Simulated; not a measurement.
Zinc-blende ZnO (metastable phase) was calculated with PBE0-D3(BJ) (PAW).

Numerical settings: plane-wave cutoff 460 eV, 8×8×8 k mesh, Fermi–Dirac smearing 0.01 eV, scalar-relativistic PAW data made under PBE.

Properties against volume:

| V (Å³/atom) | P (GPa) | direct gap at Γ (eV) |
|---|---|---|
| 11.065 | 8.99 | 3.229 |
| 11.356 | 4.26 | 3.172 |
| 11.647 | 0.13 | 3.115 |
| 11.821 | -2.07 | 3.081 |
| 12.230 | -6.65 | 3.001 |

A straight line through the gaps at Γ against ln V gives a volume deformation potential dE_g(Γ)/d ln V of -2.3 eV: the gap at Γ widens under compression.

Measured, for comparison: band gap 3.27 eV (temperature not stated, no zero-point or thermal correction, thin film (phase not grown in bulk); the source names no primary; as tabulated in Aras and Kılıç (2014), arXiv:1312.4272).

Note: the relaxation could not lower the start's symmetry, so the cell can be a saddle point above a distorted one.

The program is a code for electronic structure.
